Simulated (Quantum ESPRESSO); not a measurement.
**Quantum ESPRESSO run on Mg6Si5 (Pm, 22 atoms in the cell): self-consistent single point**

Computed with PBEsol, GBRV 1.5 ultrasoft (PBESOL) pseudopotentials (plane waves; Quantum ESPRESSO).

Input:

```fortran
&control
    calculation = 'scf',
    prefix = 'Mg6Si5',
    outdir = './tmp',
    pseudo_dir = './',
    tprnfor = .true.,
    tstress = .true.,
/
&system
    ibrav = 0,
    nat = 22,
    ntyp = 2,
    ecutwfc = 40,
    ecutrho = 200,
    occupations = 'smearing',
    smearing = 'gauss',
    degauss = 0.0099958,
/
&electrons
    conv_thr = 1.0d-9,
    mixing_beta = 0.5,
/
ATOMIC_SPECIES
Mg    24.3050  mg_pbesol_v1.4.uspp.F.UPF
Si    28.0850  si_pbesol_v1.uspp.F.UPF
ATOMIC_POSITIONS crystal
Mg    0.4088500000    0.5000000000    0.9527500000
Mg    0.7775300000    0.5000000000    0.5635200000
Mg    0.3194300000    0.0000000000    0.2918400000
Mg    0.9806800000    0.5000000000    0.7853000000
Mg    0.4618900000    0.5000000000    0.7139600000
Mg    0.5826400000    0.5000000000    0.1998600000
Mg    0.8439300000    0.0000000000    0.4052500000
Mg    0.4382000000    0.0000000000    0.5224900000
Mg    0.6594500000    0.0000000000    0.8475200000
Mg    0.1066300000    0.5000000000    0.1186500000
Mg    0.7149200000    0.0000000000    0.0547900000
Mg    0.0780000000    0.0000000000    0.9539400000
Si    0.1672400000    0.5000000000    0.5738100000
Si    0.2363700000    0.5000000000    0.4233200000
Si    0.3643200000    0.0000000000    0.1002700000
Si    0.2707700000    0.0000000000    0.8089900000
Si    0.7371000000    0.0000000000    0.6755500000
Si    0.5610000000    0.5000000000    0.3905600000
Si    0.9073300000    0.0000000000    0.2190800000
Si    0.0809800000    0.0000000000    0.6521000000
Si    0.8187100000    0.5000000000    0.9518100000
Si    0.9877000000    0.5000000000    0.2982700000
K_POINTS automatic
3 5 2  1 1 1
CELL_PARAMETERS angstrom
   7.0418600000     0.0000000000     0.0000000000
   0.0000000000     4.1335400000     0.0000000000
  -2.2512520000     0.0000000000    14.5060290000
```

Output, abridged:

```
     Message from routine setup:
     using ibrav=0 with symmetry is DISCOURAGED, use correct ibrav instead
     G-vector sticks info
     --------------------
     sticks:   dense  smooth     PW     G-vecs:    dense   smooth      PW
     Sum        1653    1323    385               136161    97337   15109

     bravais-lattice index     =            0
     lattice parameter (alat)  =      13.3072  a.u.
     unit-cell volume          =    2849.4082 (a.u.)^3
     number of atoms/cell      =           22
     number of atomic types    =            2
     number of electrons       =       160.00
     number of Kohn-Sham states=           96
     kinetic-energy cutoff     =      40.0000  Ry
     charge density cutoff     =     200.0000  Ry
     scf convergence threshold =      1.0E-09
     mixing beta               =       0.5000
     number of iterations used =            8  plain     mixing
     Exchange-correlation= SLA  PW   PSX  PSC
                           (   1   4  10   8   0   0   0)

     crystal axes: (cart. coord. in units of alat)
               a(1) = (   1.000000   0.000000   0.000000 )
               a(2) = (   0.000000   0.586995   0.000000 )
               a(3) = (  -0.319696   0.000000   2.059971 )

     reciprocal axes: (cart. coord. in units 2 pi/alat)
               b(1) = (  1.000000 -0.000000  0.155194 )
               b(2) = (  0.000000  1.703591 -0.000000 )
               b(3) = (  0.000000  0.000000  0.485444 )

     ./mg_pbesol_v1.4.uspp.F.UPF
     Pseudo is Ultrasoft, Zval = 10.0
     Using radial grid of  821 points,  7 beta functions with:
     Q(r) pseudized with  8 coefficients,  rinner =    1.200   1.200   1.200
                                                       1.200   1.200

     ./si_pbesol_v1.uspp.F.UPF
     Pseudo is Ultrasoft + core correction, Zval =  4.0
     Using radial grid of  899 points,  6 beta functions with:
   [... lines left out ...]
        21        Si     tau(  21) = (   0.5144205   0.2934977   1.9607012  )
        22        Si     tau(  22) = (   0.8923444   0.2934977   0.6144276  )

     number of k points=     9  Gaussian smearing, width (Ry)=  0.0100
                       cart. coord. in units 2pi/alat
        k(    1) = (   0.1666667   0.1703591   0.1472266), wk =   0.2666667
        k(    2) = (   0.1666667   0.1703591  -0.0954952), wk =   0.2666667
        k(    3) = (   0.1666667   0.5110772   0.1472266), wk =   0.2666667
        k(    4) = (   0.1666667   0.5110772  -0.0954952), wk =   0.2666667
        k(    5) = (   0.1666667  -0.8517953   0.1472266), wk =   0.1333333
        k(    6) = (   0.1666667  -0.8517953  -0.0954952), wk =   0.1333333
        k(    7) = (  -0.5000000   0.1703591   0.0437638), wk =   0.2666667
        k(    8) = (  -0.5000000   0.5110772   0.0437638), wk =   0.2666667
        k(    9) = (  -0.5000000  -0.8517953   0.0437638), wk =   0.1333333

     Dense  grid:   136161 G-vectors     FFT dimensions: (  60,  36, 125)

     Smooth grid:    97337 G-vectors     FFT dimensions: (  54,  32, 120)

     Initial potential from superposition of free atoms

     starting charge     156.3908, renormalised to     160.0000
     Self-consistent Calculation

     iteration #  1     ecut=    40.00 Ry     beta= 0.50
     Davidson diagonalization with overlap
     ethr =  1.00E-02,  avg # of iterations =  6.0

     total energy              =   -1595.72998217 Ry
     estimated scf accuracy    <       3.48336179 Ry

     iteration #  2     ecut=    40.00 Ry     beta= 0.50
     Davidson diagonalization with overlap
     ethr =  2.18E-03,  avg # of iterations =  5.3

     total energy              =   -1589.95313975 Ry
     estimated scf accuracy    <     115.23634116 Ry

     iteration #  3     ecut=    40.00 Ry     beta= 0.50
     Davidson diagonalization with overlap
     ethr =  2.18E-03,  avg # of iterations =  5.3

     total energy              =   -1596.86148832 Ry
     estimated scf accuracy    <       3.36684873 Ry

   [... 13 blocks of this kind left out ...]

     iteration # 17     ecut=    40.00 Ry     beta= 0.50
     Davidson diagonalization with overlap
     ethr =  6.02E-12,  avg # of iterations =  1.2

     total energy              =   -1597.02656885 Ry
     estimated scf accuracy    <          3.6E-09 Ry

     iteration # 18     ecut=    40.00 Ry     beta= 0.50
     Davidson diagonalization with overlap
     ethr =  2.26E-12,  avg # of iterations =  1.7
     End of self-consistent calculation

          k = 0.1667 0.1704 0.1472 ( 12179 PWs)   bands (ev):

   -69.1248 -69.0417 -69.0105 -69.0044 -68.9194 -68.8915 -68.8894 -68.8615
   -68.7059 -68.6616 -68.6498 -68.5535 -36.0927 -36.0915 -36.0693 -36.0090
   -36.0008 -35.9900 -35.9745 -35.9714 -35.9706 -35.9635 -35.9601 -35.9542
   -35.8863 -35.8798 -35.8718 -35.8610 -35.8589 -35.8551 -35.8458 -35.8424
   -35.8388 -35.8251 -35.8202 -35.8176 -35.6765 -35.6746 -35.6650 -35.6321
   -35.6311 -35.6293 -35.6208 -35.6154 -35.6107 -35.5256 -35.5254 -35.5143
    -4.2441  -3.7363  -2.6968  -2.1121  -1.5524  -1.1923  -1.0397  -0.2913
     0.6126   1.4242   1.8152   2.1816   2.4193   2.7723   3.1024   3.2042
     3.3745   3.9738   4.1777   4.6461   4.8031   5.0031   5.1181   5.2663
     5.7807   5.9892   6.1288   6.1848   6.3891   6.7978   6.8757   7.0948
     7.3108   7.5653   8.1349   8.4004   8.5123   8.6506   8.8002   8.8753
     9.0594   9.2647   9.4173   9.5853   9.7013   9.8398   9.9597  10.0368

          k = 0.1667 0.1704-0.0955 ( 12177 PWs)   bands (ev):

   -69.1248 -69.0417 -69.0105 -69.0044 -68.9194 -68.8915 -68.8894 -68.8615
   -68.7059 -68.6616 -68.6498 -68.5535 -36.0927 -36.0915 -36.0693 -36.0090
   -36.0008 -35.9900 -35.9745 -35.9714 -35.9706 -35.9635 -35.9601 -35.9542
   -35.8863 -35.8798 -35.8718 -35.8610 -35.8589 -35.8551 -35.8458 -35.8424
   -35.8388 -35.8251 -35.8202 -35.8176 -35.6765 -35.6746 -35.6650 -35.6321
   -35.6311 -35.6293 -35.6208 -35.6154 -35.6107 -35.5256 -35.5254 -35.5143
    -4.2459  -3.7297  -2.7171  -2.1058  -1.5122  -1.2129  -1.0210  -0.3560
     0.6729   1.3630   1.7555   2.2383   2.5119   2.8038   3.1228   3.3386
     3.4195   3.6952   4.0334   4.4043   4.8928   5.0117   5.2051   5.6183
     5.7934   5.8874   6.0329   6.1763   6.4414   6.8343   6.9825   7.1032
     7.4002   7.4910   8.0563   8.3289   8.5031   8.6009   8.6927   8.9620
     9.0411   9.2151   9.3698   9.5228   9.7392   9.8214   9.8986  10.0772

   [... 7 blocks of this kind left out ...]

     the Fermi energy is     7.0177 ev

!    total energy              =   -1597.02656885 Ry
     estimated scf accuracy    <          8.7E-11 Ry
   [... lines left out ...]
     atom   10 type  1   force =    -0.00196491    0.00000000    0.00586017
     atom   11 type  1   force =     0.00103091    0.00000000    0.00062061
     atom   12 type  1   force =     0.00156905    0.00000000    0.00029191
     atom   13 type  2   force =    -0.00428722    0.00000000   -0.00493240
     atom   14 type  2   force =    -0.00390626    0.00000000   -0.00140289
     atom   15 type  2   force =    -0.00112421    0.00000000    0.00008973
     atom   16 type  2   force =    -0.00372310    0.00000000    0.00035520
     atom   17 type  2   force =     0.00334161    0.00000000    0.00097448
     atom   18 type  2   force =    -0.00402875    0.00000000    0.00228054
     atom   19 type  2   force =     0.00970345    0.00000000    0.01957966
     atom   20 type  2   force =    -0.00012799    0.00000000    0.00284223
     atom   21 type  2   force =    -0.00050399    0.00000000    0.00035302
     atom   22 type  2   force =     0.00329888    0.00000000   -0.01869420

     Total force =     0.033654     Total SCF correction =     0.000038

          total   stress  (Ry/bohr**3)                   (kbar)     P=      -10.13
  -0.00016006   0.00000000  -0.00002951          -23.55        0.00       -4.34
   0.00000000   0.00005520   0.00000000            0.00        8.12        0.00
  -0.00002951   0.00000000  -0.00010175           -4.34        0.00      -14.97

   JOB DONE.
```

The run converged in 18 iterations.

The starting cell comes from a database of computed structures (which also holds hypothetical and non-ambient phases and stackings), without a prior relaxation at this level.

Cost on one core of a shared machine: roughly 9 min.
